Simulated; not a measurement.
System: quartz-high SiO2 (high-temperature phase). Method: G0W0@PBEsol (hard PAW, contour deformation).

The cell has the measured lattice parameters. Conventional cell: a = 5.0130 Å, b = 5.0130 Å, c = 5.4700 Å, α = 90.00°, β = 90.00°, γ = 120.00°.

The quasiparticle gap at Γ at a fixed k mesh 3×3×2:

```json
[
 {"response cutoff": "150 eV, 912 empty bands", "value (eV)": "8.674"},
 {"response cutoff": "200 eV, 1405 empty bands", "value (eV)": "8.789"},
 {"response cutoff": "250 eV, 1963 empty bands", "value (eV)": "8.855"},
 {"response cutoff": "300 eV, 2580 empty bands", "value (eV)": "8.895"}
]
```

Taking the value to converge with the response cutoff E as E^(−3/2), extrapolate from the last two rows.

With y = y∞ + c/w and weights w = 3953 and 5196 for the last two rows, y∞ = (w2 y2 − w1 y1)/(w2 − w1) = (5196 × 8.895 − 3953 × 8.855)/1243 = 9.022 eV, which lies 0.127 beyond the last row. Successive pairs of rows give 9.002, 9.021, 9.022. The limit also hangs on the law assumed, so its last digits aren't firm.

The other settings are not extrapolated, so this is the limit in one setting alone.

At the 300 eV response cutoff the smallest gap on this mesh is 8.79 eV. It is indirect, from the highest filled level at (0, 0, 1/2) to the lowest empty level at Γ.

Note: symmetry holds this phase in the static calculation, where it need not be a minimum.
